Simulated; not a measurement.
Base system: MnSi (space group P2_13, No. 198; a = 4.557 Å; ferromagnetic).

Level of theory: r2SCAN, no spin-orbit coupling.

Before the change:

| Property | Value |
|---|---|
| Largest site moment | 2.19 μB |
| Density | 5.83 g/cm³ |

Perturbation: every Si is replaced by Cu, then cell and atoms are relaxed.

Task: What does the calculation give for the largest site moment and density after the change?

Result: The largest site moment increases by 1.70 μB to 3.89 μB; the density rises by 1.30 g/cm³ (5.83 g/cm³ → 7.13 g/cm³).

Other magnetic orders, which the real material may have, were not ruled out. Stability against distortions was not tested. As relaxed here, MnCu is a hypothetical phase, not in the database extracts checked.
